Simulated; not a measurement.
Band offset of SrZrO3/SrHfO3 (001) on SrZrO3 by the potential line-up, from a (001) superlattice of 4 unit cells of SrZrO3 and 4 of SrHfO3 (both in the cubic perovskite type), in-plane lattice that of SrZrO3; the last plane of SrHfO3 is replaced by that of SrZrO3, so both interfaces are alike; the cell holds Sr8O24Zr5Hf3 (SrZrO3 and SrHfO3 held in this type, which need not be the stable form; untilted and non-polar, as the cell's symmetry holds it, where a distortion can lie lower). Offsets are the edge of SrHfO3 less that of SrZrO3.

Values marked by level come from PBE (plane waves to 420 eV, PAW); HSE06 (plane waves to 420 eV, PAW). Geometries and values that name no level are of the first. Scalar-relativistic, without spin–orbit coupling; PBE gaps are too small against experiment. Its k-point mesh 6×6×1, Fermi–Dirac width 0.01 eV. HSE06 ran on meshes of its own (5×5×5); its edges and gaps are taken over the mesh and over extra points off it, mostly where PBE has its edges.

```json
[
 {"quantity (eV)": "valence edge over the bulk's mean potential (HSE06)", "SrZrO3": "4.367", "SrHfO3": "3.944"},
 {"quantity (eV)": "conduction edge over the same (HSE06)", "SrZrO3": "9.185", "SrHfO3": "9.206"}
]
```

In the superlattice the mean electrostatic potential energy in SrHfO3 lies +0.390 eV against that in SrZrO3 (PBE).

### Question
Work out the offsets.

### Answer
Valence: 3.944 − (4.367) + (+0.390) = -0.033 eV. Conduction: 9.206 − (9.185) + (+0.390) = +0.411 eV.
